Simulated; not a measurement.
```xyz
10
Lattice="3.7406 0.0000 0.0000 -1.8703 3.2395 0.0000 0.0000 0.0000 30.5418" Properties=species:S:1:pos:R:3 pbc="T T T"
Na     0.0000     0.0000     0.0000
Na     0.0000     2.1596     3.0542
Na     0.0000     4.3193     6.1084
Na     0.0000     0.0000     9.1625
Na     0.0000     2.1596    12.2167
Na     0.0000     4.3193    15.2709
Na     0.0000     0.0000    18.3251
Na     0.0000     2.1596    21.3793
Na     0.0000     4.3193    24.4335
Na     0.0000     2.1596    27.4876
```

Computed with PBE (plane waves to 420 eV, PAW). No spin–orbit coupling. Its k-point mesh 27×27×5, Fermi–Dirac width 0.1 eV.

This stack holds a planar fault. Which, and at what energy?

1 × extrinsic fault in 3C of Na (in a parent form that need not be the stable one), layers hccccccchc; about 0 mJ/m² each.
